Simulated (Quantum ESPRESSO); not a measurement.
**Short convergence ladders for a (110) slab of CsBr (cut from a parent of space group no. 221; 4 atoms in the cell)**

```
CELL_PARAMETERS angstrom
      6.03664     0.00000     0.00000
      0.00000     4.26855     0.00000
      0.00000     0.00000    17.01829
ATOMIC_POSITIONS crystal
  Cs 0.50000 0.00000 0.41132
  Br 0.00000 0.50000 0.41132
  Cs 0.00000 0.00000 0.58868
  Br 0.50000 0.50000 0.58868
```

Base method: PBE, PseudoDojo standard norm-conserving (PBE) pseudopotentials (plane waves; Quantum ESPRESSO).

Base settings: ecutwfc = 50 Ry; occupations = smearing; smearing = fd; degauss = 0.00147 Ry; potentials = {Cs: Cs.upf, Br: Br.upf}; K_POINTS = automatic 2 3 1 0 0 0; conv_thr = 1e-09 Ry; mixing_beta = 0.3.

The count of work is k-points × plane waves × bands × iterations; it is no time. 

**The vacuum**

The mesh stays at the base's, so the ladder's end is converged at best in this setting alone.

Only quantities that move along the ladder and can be compared are tabulated; the gap is left out on so coarse a mesh.

```tsv
vacuum between outermost atoms (Å)	free energy less the last step's (meV/atom)	largest difference of a force vector from the last step's (eV/Å)	count of work / last
3.0	-129.11	0.037	0.11
5.0	-21.00	0.056	0.17
7.0	-1.96	0.006	0.21
10.0	-0.08	0.000	0.35
14.0	0.00	0.000	0.42
30.0	0.00	0.000	1.0
```

Smallest vacuum between outermost atoms (Å) that holds the free energy within 5 meV/atom of the last step, with all finer ones: 7.0, at 0.21 of the last step's count of work; the step before is off by 21 meV/atom.

Smallest vacuum between outermost atoms (Å) that holds the forces within 0.005 eV/Å of the last step, with all finer ones: 10.0, at 0.35 of the last step's count of work; the step before is off by 0.006 eV/Å.

**The k-point mesh**

Only quantities that move along the ladder and can be compared are tabulated.

```tsv
K_POINTS	free energy less the last step's (meV/atom)	largest difference of a force vector from the last step's (eV/Å)	count of work / last
automatic 1 2 1 0 0 0	-6.48	0.066	0.057
automatic 2 3 1 0 0 0	3.82	0.003	0.098
automatic 3 4 1 0 0 0	0.28	0.000	0.14
automatic 4 6 1 0 0 0	0.01	0.000	0.27
automatic 6 8 1 0 0 0	0.00	0.000	0.45
automatic 8 11 1 0 0 0	0.00	0.000	0.63
automatic 10 15 1 0 0 0	0.00	0.000	1.0
```

Coarsest K_POINTS that holds the forces within 0.01 eV/Å of the last step, with all finer ones: automatic 2 3 1 0 0 0, at 0.098 of the last step's count of work; the step before is off by 0.066 eV/Å.

Coarsest K_POINTS that holds the free energy within 2 meV/atom of the last step, with all finer ones: automatic 3 4 1 0 0 0, at 0.14 of the last step's count of work; the step before is off by 3.8 meV/atom.

**The plane-wave cutoff**

The mesh stays at the base's, so the ladder's end is converged at best in this setting alone.

Only quantities that move along the ladder and can be compared are tabulated; the gap is left out on so coarse a mesh.

| ecutwfc | free energy less the last step's (meV/atom) | count of work / last |
|---|---|---|
| 25 Ry | 192.66 | 0.11 |
| 30 Ry | 44.14 | 0.15 |
| 35 Ry | 8.96 | 0.21 |
| 50 Ry | 0.36 | 0.33 |
| 60 Ry | 0.20 | 0.46 |
| 100 Ry | 0.00 | 1.0 |

Coarsest ecutwfc that holds the free energy within 5 meV/atom of the last step, with all finer ones: 50 Ry, at 0.33 of the last step's count of work; the step before is off by 9.0 meV/atom.

On the base run: the starting cell has typed, rounded lattice constants, without a prior relaxation at this level. The slab is cut from that crystal, and its faces are unrelaxed. Its lattice was rescaled by up to half a per cent. Spin polarisation is off, though cut faces can carry moments; a gap of a slab can lie between surface states.
